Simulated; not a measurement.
# ScCuO2: stress against strain

ScCuO2 (P6_3/mmc, 12.531 Å³/atom and stress up to 0.01 GPa in the relaxed cell, c along z) under a strain ε along a direction in the basal plane (axis x), the other axes held. PBEsol in a plane-wave DFT program (PAW, default set), 420 eV, 12×12×3 Γ-centred mesh, Fermi-Dirac smearing 0.05 eV; ions are relaxed, or left where forces stay under 0.02 eV/Å, within the symmetry of each cell. Stress is positive for a compressed cell.

Here s stands for strain and y for stress xx.

```
strain (%)  stress xx (GPa)
----------  ---------------
-1.50                  3.40
-0.75                  1.67
0.00                   0.00
0.75                  -1.61
1.50                  -3.15
3.00                      ?
```

### Question
Fit y against s with a straight line, and predict the withheld value at s = 3.00.

### Answer
Means: s 0, y 0.062. About the means, the sum of products is -12.285 and the sum of squares of s is 5.6250; the slope is their ratio. Least squares gives y = 0.062 - 2.1840·s. Residuals (row less fit): 0.062, -0.030, -0.062, -0.034, 0.064; standard error 0.068 (degrees of freedom: 3). The slope gives the elastic constant C11 = 218 ± 3 GPa (± standard error of the fit, which holds the terms cut off). At the withheld row, y = 0.062 - 2.1840 × 3.00 = -6.490 GPa. The calculation gives -6.04 GPa, 0.450 GPa above the prediction (4.8 % of the range of y in the table, the withheld value included). The row lies outside the fitted rows, so this is an extrapolation. From the scatter of the fitted rows alone, a prediction at this place has a standard error of 0.114 GPa, so the miss is 3.9 times that.

A polynomial of degree 2 through the 8 other runs of the series gives -6.03 there, so most of the miss is curvature that the fit leaves out. The start is a measured cell from the literature; how it stands against other phases or cation orders wasn't checked. Rows are the converged runs of the series near zero and its far end, less any whose ions stayed unrelaxed beside relaxed ones; series whose fitted rows scatter by over a few per cent of the range, as at a crossing or softening among them, aren't shown in this form. Most that stay on the fit to the last digits aren't either.
